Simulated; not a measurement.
Given:

```xyz
2
Lattice="3.2866 0.0000 0.0000 1.6433 2.8463 0.0000 1.6433 -0.9488 2.7924" Properties=species:S:1:pos:R:3 pbc="T T T"
Ca     0.0000     0.0000     0.0000
O      1.6433     0.9488     1.3962
```

No spin polarisation.

Method: plane-wave PAW DFT at the PBEsol level (unnamed code 420 eV), scalar-relativistic without spin-orbit coupling. Γ-centred 12×12×12 mesh, Fermi–Dirac width 0.05 eV.

Question: What is the computed band gap?

Answer: 3.46 eV.

Question: What gap character does the calculation give?

Answer: Indirect, Γ → F.

The cells carry an imposed strain or load. No phonon test of stability was made. The cell was made from CaO in the rock salt structure (space group Fm-3m, No. 225) by this change: biaxial strain −2.50 %, plane normal [111], relaxed out of plane.
